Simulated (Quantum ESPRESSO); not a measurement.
## Input and output of a self-consistent single point for Ni3P (I-4, 16 atoms in the cell) (Quantum ESPRESSO)

Level of theory: PBEsol, PSlibrary ultrasoft (PBE) pseudopotentials (plane waves; Quantum ESPRESSO 7.5).

This input was run:

```fortran
&control
 calculation = 'scf'
 prefix = 'ni3p'
 outdir = './work'
 pseudo_dir = './'
 verbosity = 'high'
 tprnfor = .true.
 tstress = .true.
/
&system
 ibrav = 0
 nat = 16
 ntyp = 2
 ecutwfc = 50
 ecutrho = 300
 occupations = 'smearing'
 smearing = 'marzari-vanderbilt'
 degauss = 0.0036749
 input_dft = 'pbesol'
/
&electrons
 conv_thr = 1.0e-11
 mixing_beta = 0.3
/
ATOMIC_SPECIES
Ni    58.6934  Ni.pbe-n-rrkjus_psl.1.0.0.UPF
P     30.9738  P.pbe-n-rrkjus_psl.1.0.0.UPF
ATOMIC_POSITIONS angstrom
Ni    1.1903653640    4.1425246476    2.2644538140
Ni    4.1425246476   -1.1903653640    2.0597461860
Ni    3.2413746360    0.2892153524    0.1023538140
Ni    0.2892153524    5.6221053640   -0.1023538140
Ni    2.9479934480    2.4748608856   -1.1002926900
Ni    2.4748608856    5.9154865520    1.1002926900
Ni    1.4837465520    1.9568791144    1.0618073100
Ni    1.9568791144   -1.4837465520    3.2623926900
Ni    3.7483656920    3.4377893528    1.1181516360
Ni    3.4377893528    5.1151143080   -1.1181516360
Ni    0.6833743080    0.9939506472    3.2802516360
Ni    0.9939506472   -0.6833743080    1.0439483640
P     1.9047618520    3.9980499236    0.0823327680
P    -0.4336900764    2.5269781480    2.0797672320
P     2.5269781480    0.4336900764    2.2444327680
P     4.8654300764    1.9047618520   -0.0823327680
K_POINTS automatic
6 6 6  0 0 0
CELL_PARAMETERS angstrom
  -4.4317400000     4.4317400000     2.1621000000
   4.4317400000    -4.4317400000     2.1621000000
   4.4317400000     4.4317400000    -2.1621000000
```

Output (repeated stretches shortened):

```
     file Ni.pbe-n-rrkjus_psl.1.0.0.UPF: wavefunction(s)  3D renormalized

     Message from routine setup:
     using ibrav=0 with symmetry is DISCOURAGED, use correct ibrav instead
     G-vector sticks info
     --------------------
     sticks:   dense  smooth     PW     G-vecs:    dense   smooth      PW
     Sum        2315    1551    493               100571    54835    9927

     bravais-lattice index     =            0
     lattice parameter (alat)  =      12.5287  a.u.
     unit-cell volume          =    1146.2541 (a.u.)^3
     number of atoms/cell      =           16
     number of atomic types    =            2
     number of electrons       =       140.00
     number of Kohn-Sham states=           84
     kinetic-energy cutoff     =      50.0000  Ry
     charge density cutoff     =     300.0000  Ry
     scf convergence threshold =      1.0E-11
     mixing beta               =       0.3000
     number of iterations used =            8  plain     mixing
     Exchange-correlation= PBESOL
                           (   1   4  10   8   0   0   0)

     crystal axes: (cart. coord. in units of alat)
               a(1) = (  -0.668449   0.668449   0.326114 )
               a(2) = (   0.668449  -0.668449   0.326114 )
               a(3) = (   0.668449   0.668449  -0.326114 )

     reciprocal axes: (cart. coord. in units 2 pi/alat)
               b(1) = (  0.000000  0.748000  1.533204 )
               b(2) = (  0.748000  0.000000  1.533204 )
               b(3) = (  0.748000  0.748000  0.000000 )

     ./Ni.pbe-n-rrkjus_psl.1.0.0.UPF
     Pseudo is Ultrasoft + core correction, Zval = 10.0
     Using radial grid of 1195 points,  6 beta functions with:
     Q(r) pseudized with 0 coefficients

     ./P.pbe-n-rrkjus_psl.1.0.0.UPF
     Pseudo is Ultrasoft + core correction, Zval =  5.0
     Using radial grid of 1147 points,  6 beta functions with:
     Q(r) pseudized with 0 coefficients

   [... lines left out ...]
         9        Ni     tau(   9) = (  0.6464400  0.6814800  0.8107600  )
        10        Ni     tau(  10) = (  0.3185200  0.1292800  0.9649600  )
        11        Ni     tau(  11) = (  0.8707200  0.8356800  0.1892400  )
        12        Ni     tau(  12) = (  0.1643200  0.3535600  0.0350400  )
        13        P      tau(  13) = (  0.4701100  0.2339400  0.6659700  )
        14        P      tau(  14) = (  0.7660600  0.4320300  0.2361700  )
        15        P      tau(  15) = (  0.5679700  0.8041400  0.3340300  )
        16        P      tau(  16) = (  0.1958600  0.5298900  0.7638300  )

     number of k points=    36  Marzari-Vanderbilt smearing, width (Ry)=  0.0037
                       cart. coord. in units 2pi/alat
        k(    1) = (   0.0000000   0.0000000   0.0000000), wk =   0.0092593
        k(    2) = (   0.1246666   0.1246666   0.0000000), wk =   0.0370370
        k(    3) = (   0.2493332   0.2493332   0.0000000), wk =   0.0370370
   [... 33 lines left out ...]

     Dense  grid:   100571 G-vectors     FFT dimensions: (  72,  72,  72)

     Smooth grid:    54835 G-vectors     FFT dimensions: (  60,  60,  60)

     Initial potential from superposition of free atoms

     starting charge     139.9964, renormalised to     140.0000
     Self-consistent Calculation

     iteration #  1     ecut=    50.00 Ry     beta= 0.30
     Davidson diagonalization with overlap

---- Real-time Memory Report at c_bands before calling an iterative solver
           454 MiB given to the printing process from OS
           435 MiB allocation reported by mallinfo(arena+hblkhd)
------------------
     ethr =  1.00E-02,  avg # of iterations =  3.0

     Threshold (ethr) on eigenvalues was too large:
     Diagonalizing with lowered threshold

     Davidson diagonalization with overlap

---- Real-time Memory Report at c_bands before calling an iterative solver
           740 MiB given to the printing process from OS
           425 MiB allocation reported by mallinfo(arena+hblkhd)
------------------
     ethr =  6.22E-04,  avg # of iterations =  2.1

     total energy              =   -1258.43004767 Ry
     estimated scf accuracy    <       0.68025580 Ry

     iteration #  2     ecut=    50.00 Ry     beta= 0.30
     Davidson diagonalization with overlap

   [... lines left out ...]
------------------
     ethr =  4.86E-04,  avg # of iterations =  2.0

     total energy              =   -1258.60906397 Ry
     estimated scf accuracy    <       1.16091845 Ry

   [... 14 blocks of this kind left out ...]

     iteration # 18     ecut=    50.00 Ry     beta= 0.30
     Davidson diagonalization with overlap

---- Real-time Memory Report at c_bands before calling an iterative solver
           765 MiB given to the printing process from OS
           487 MiB allocation reported by mallinfo(arena+hblkhd)
------------------
     ethr =  1.44E-13,  avg # of iterations =  1.7

     total energy              =   -1258.67160374 Ry
     estimated scf accuracy    <          1.4E-11 Ry

     iteration # 19     ecut=    50.00 Ry     beta= 0.30
     Davidson diagonalization with overlap

---- Real-time Memory Report at c_bands before calling an iterative solver
           765 MiB given to the printing process from OS
           487 MiB allocation reported by mallinfo(arena+hblkhd)
------------------
     ethr =  1.00E-13,  avg # of iterations =  1.2
     End of self-consistent calculation

          k = 0.0000 0.0000 0.0000 (  6825 PWs)   bands (ev):

     0.3005   2.1479   2.1479   2.8159   6.3810   6.7339   7.8342   7.8342
     8.7291   8.7291   8.9554   9.3681   9.4048   9.4301   9.4301   9.6193
    10.3268  10.7335  10.7807  10.9048  10.9048  10.9096  11.0979  11.1566
    11.1566  11.3265  11.3265  11.4592  11.6549  11.6726  11.6726  11.6787
    11.6879  11.9405  12.0659  12.0767  12.2193  12.2193  12.3317  12.3317
    12.4197  12.5659  12.6529  12.8190  12.8206  12.8206  12.9123  13.0458
    13.1134  13.1134  13.1261  13.3109  13.3109  13.3305  13.3516  13.5491
    13.5838  13.5838  13.6897  13.7105  13.8000  13.8000  13.9325  14.1093
    14.1440  14.1440  14.2236  14.6957  14.7641  14.7641  15.1951  15.1951
    15.4811  15.5991  15.6363  15.6363  16.2678  18.1251  18.2463  18.2463
    18.9403  19.2712  20.3088  20.7858

     occupation numbers
     1.0000   1.0000   1.0000   1.0000   1.0000   1.0000   1.0000   1.0000
     1.0000   1.0000   1.0000   1.0000   1.0000   1.0000   1.0000   1.0000
     1.0000   1.0000   1.0000   1.0000   1.0000   1.0000   1.0000   1.0000
     1.0000   1.0000   1.0000   1.0000   1.0000   1.0000   1.0000   1.0000
     1.0000   1.0000   1.0000   1.0000   1.0000   1.0000   1.0000   1.0000
     1.0000   1.0000   1.0000   1.0000   1.0000   1.0000   1.0000   1.0000
     1.0000   1.0000   1.0000   1.0000   1.0000   1.0000   1.0000   1.0000
     1.0000   1.0000   1.0000   1.0000   1.0000   1.0000   1.0000   1.0000
     1.0000   1.0000   1.0000   0.4288   0.0084   0.0084   0.0000   0.0000
     0.0000   0.0000   0.0000   0.0000   0.0000   0.0000   0.0000   0.0000
     0.0000   0.0000   0.0000   0.0000

          k = 0.1247 0.1247 0.0000 (  6837 PWs)   bands (ev):

     0.3756   1.9651   2.1888   2.8011   6.4820   6.8540   7.6983   7.9396
     8.6057   8.6915   9.0201   9.1888   9.3358   9.4269   9.5106   9.6979
    10.4131  10.6563  10.7975  10.9040  10.9274  10.9869  11.0906  11.1686
    11.2171  11.3241  11.3328  11.4810  11.5027  11.6096  11.6855  11.7038
    11.8100  11.9455  12.0340  12.0694  12.2294  12.2813  12.3173  12.3342
   [... lines left out ...]
     the Fermi energy is    14.6978 ev
!    total energy              =   -1258.67160374 Ry
   [... lines left out ...]
     atom    4 type  1   force =     0.00046963    0.00037532   -0.00076142
     atom    5 type  1   force =    -0.00238081    0.00120698   -0.00137897
     atom    6 type  1   force =     0.00120698    0.00238081    0.00137897
     atom    7 type  1   force =     0.00238081   -0.00120698   -0.00137897
     atom    8 type  1   force =    -0.00120698   -0.00238081    0.00137897
     atom    9 type  1   force =     0.00192586    0.00044807    0.00233021
     atom   10 type  1   force =     0.00044807   -0.00192586   -0.00233021
     atom   11 type  1   force =    -0.00192586   -0.00044807    0.00233021
     atom   12 type  1   force =    -0.00044807    0.00192586   -0.00233021
     atom   13 type  2   force =    -0.00358476    0.00110689    0.00046936
     atom   14 type  2   force =     0.00110689    0.00358476   -0.00046936
     atom   15 type  2   force =     0.00358476   -0.00110689    0.00046936
     atom   16 type  2   force =    -0.00110689   -0.00358476   -0.00046936

     Total force =     0.011594     Total SCF correction =     0.000005

          total   stress  (Ry/bohr**3)                   (kbar)     P=      -14.22
  -0.00010740   0.00000000  -0.00000000          -15.80        0.00       -0.00
  -0.00000000  -0.00010740  -0.00000000           -0.00      -15.80       -0.00
  -0.00000000  -0.00000000  -0.00007519           -0.00       -0.00      -11.06

   JOB DONE.
```

The run converged in 19 iterations.

The starting cell comes from a database of computed structures (which also holds hypothetical and non-ambient phases and stackings), without a prior relaxation at this level. Spin polarisation is off, so a magnetic state, if there is one, cannot be reached.

Cost on one core of a shared machine: roughly 20 min.
